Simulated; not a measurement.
Input and output of a self-consistent single point for a (110) slab of ZnSe (cut from a parent of space group no. 216; 16 atoms in the cell).

Computed with PBE, PAW files (plane waves).

The change in words: vacuum of 8 angstrom (first run: 16 Å). Reference geometry:
```
CELL_PARAMETERS angstrom
      5.59295     0.00000     0.00000
      0.00000     7.90962     0.00000
      0.00000     0.00000    22.00850
ATOMIC_POSITIONS crystal
  Zn 0.00000 0.62500 0.45450
  Zn 0.50000 0.37500 0.36350
  Zn 0.50000 0.87500 0.36350
  Zn 0.00000 0.12500 0.45450
  Zn 0.00000 0.12500 0.63650
  Zn 0.50000 0.87500 0.54550
  Zn 0.50000 0.37500 0.54550
  Zn 0.00000 0.62500 0.63650
  Se 0.75000 0.62500 0.36350
  Se 0.25000 0.87500 0.45450
  Se 0.25000 0.37500 0.45450
  Se 0.75000 0.12500 0.36350
  Se 0.75000 0.12500 0.54550
  Se 0.25000 0.37500 0.63650
  Se 0.25000 0.87500 0.63650
  Se 0.75000 0.62500 0.54550
```

Reference input (self-consistent single point, DFT, PBE, plane waves, PAW files): kpoints.mp_grid.grid = 5 3 1; hamiltonian.xc = pbe; hamiltonian.pseudopotentials = {kind: paw} (the program's default PAW files); scf.occupations.method = fermi_dirac; scf.occupations.width = 0.1 eV; efield.axis = 3; efield.dipole_correction = true. This run's input differs from it in these lines:

Input:
```diff
@@ -5,20 +5,20 @@
     - [0.000000, 7.909620, 0.000000]
-    - [0.000000, 0.000000, 22.008500]
+    - [0.000000, 0.000000, 14.008497]
   atoms:
-    - { symbol: Zn, position: [0.000000, 0.625000, 0.454497] }
-    - { symbol: Zn, position: [0.500000, 0.375000, 0.363496] }
-    - { symbol: Zn, position: [0.500000, 0.875000, 0.363496] }
-    - { symbol: Zn, position: [0.000000, 0.125000, 0.454497] }
-    - { symbol: Zn, position: [0.000000, 0.125000, 0.636504] }
-    - { symbol: Zn, position: [0.500000, 0.875000, 0.545503] }
-    - { symbol: Zn, position: [0.500000, 0.375000, 0.545503] }
-    - { symbol: Zn, position: [0.000000, 0.625000, 0.636504] }
-    - { symbol: Se, position: [0.750000, 0.625000, 0.363496] }
-    - { symbol: Se, position: [0.250000, 0.875000, 0.454497] }
-    - { symbol: Se, position: [0.250000, 0.375000, 0.454497] }
-    - { symbol: Se, position: [0.750000, 0.125000, 0.363496] }
-    - { symbol: Se, position: [0.750000, 0.125000, 0.545503] }
-    - { symbol: Se, position: [0.250000, 0.375000, 0.636504] }
-    - { symbol: Se, position: [0.250000, 0.875000, 0.636504] }
-    - { symbol: Se, position: [0.750000, 0.625000, 0.545503] }
+    - { symbol: Zn, position: [0.000000, 0.625000, 0.428511] }
+    - { symbol: Zn, position: [0.500000, 0.375000, 0.285541] }
+    - { symbol: Zn, position: [0.500000, 0.875000, 0.285541] }
+    - { symbol: Zn, position: [0.000000, 0.125000, 0.428511] }
+    - { symbol: Zn, position: [0.000000, 0.125000, 0.714459] }
+    - { symbol: Zn, position: [0.500000, 0.875000, 0.571489] }
+    - { symbol: Zn, position: [0.500000, 0.375000, 0.571489] }
+    - { symbol: Zn, position: [0.000000, 0.625000, 0.714459] }
+    - { symbol: Se, position: [0.750000, 0.625000, 0.285541] }
+    - { symbol: Se, position: [0.250000, 0.875000, 0.428511] }
+    - { symbol: Se, position: [0.250000, 0.375000, 0.428511] }
+    - { symbol: Se, position: [0.750000, 0.125000, 0.285541] }
+    - { symbol: Se, position: [0.750000, 0.125000, 0.571489] }
+    - { symbol: Se, position: [0.250000, 0.375000, 0.714459] }
+    - { symbol: Se, position: [0.250000, 0.875000, 0.714459] }
+    - { symbol: Se, position: [0.750000, 0.625000, 0.571489] }
 kpoints:
```

Output (repeated stretches shortened):

```
SCF iter   1: F=—  HF=-70316.294198 eV  |F-HF|=—  |Δ(HF+E_count)|=         —  Δρ=3.11e-2  dr2=1.16e1  ethr=3.10e-3  p=0.000 e·Å  D=8.72e-14 V/Å  ΔV_dip=-0.00 eV  dr2_dipole=8.17e-9  V_vac-E_F(+/−)=5.18/5.19 eV  ⟨swp⟩=7.0  Hψ=3529  notcnv=0  defer=10
all-band conjugate gradients solve this SCF's bands
efield: sawtooth ramp at fractional position 0.9500 (placed from the atoms, in the widest stretch of the axis that holds none …
   [... lines left out ...]
WARN: efield: at this solve's end the planar-averaged density reaches 1.80e-3 e/Å³ inside the ramp window [0.8786, 0.1214] (bound 1e-5 e/Å³) …
SCF 1 converged in 12 iterations: F = -70312.654315 eV  dr2 = 4.05e-8
Free energy (F): -70312.654315 eV
Internal energy: -70312.653402 eV  (E = F + TS)
E sigma→0 (E₀):  -70312.653859 eV
Entropy (-TS):   -0.000913 eV (-0.057 meV/atom)
Fermi energy:    2.358187 eV
Dipole field:    D = 0.000001 V/Å  (p = 0.000004 e·Å, saw-weighted, corrected)
Work function:   Φ+ = withheld (plateau slope 1.4e-1 eV/Å)   Φ− = withheld (plateau slope 1.0e-1 eV/Å)
Levels:          The Fermi level and band energies are counted from a zero that moves with the ramp; work functions are not
Vacuum region:   at the solve's end the planar-averaged density reaches 1.80e-3 e/Å³ inside the ramp window [0.8786, 0.1214] (bound 1e-5 e/Å³)
--- Forces (eV/Å), atoms counted from 1 ---
  atom   1  Zn    -0.17586553     0.00000000    -0.06652605
   [... lines left out ...]
  atom  10  Se    -0.31707341     0.00000000    -0.44756836
  atom  11  Se    -0.31707341     0.00000000    -0.44756836
  atom  12  Se    -0.28916631     0.00000000    -1.04490534
  atom  13  Se    -0.31707364     0.00000000     0.44756660
  atom  14  Se    -0.28916601     0.00000000     1.04490477
  atom  15  Se    -0.28916601     0.00000000     1.04490477
  atom  16  Se    -0.31707364     0.00000000     0.44756660
```

The run converged in 12 iterations. Against the reference run the free energy is nearly the same (within 1 meV/atom), the largest force stays at 1.183 eV/Å and the gap on the mesh goes from 1.167 to 1.151 eV.

The starting cell comes from a database of computed structures (which also holds hypothetical and non-ambient phases and stackings), without a prior relaxation at this level. The slab is cut from that crystal, and its faces are unrelaxed. Its lattice was rescaled in the plane by a random factor within 2.5 % of one. Spin polarisation is off, though cut faces can carry moments; a gap of a slab can lie between surface states. Forces in this geometry exceed 1 eV/Å.

Cost on one core of a shared machine: roughly 60 s.
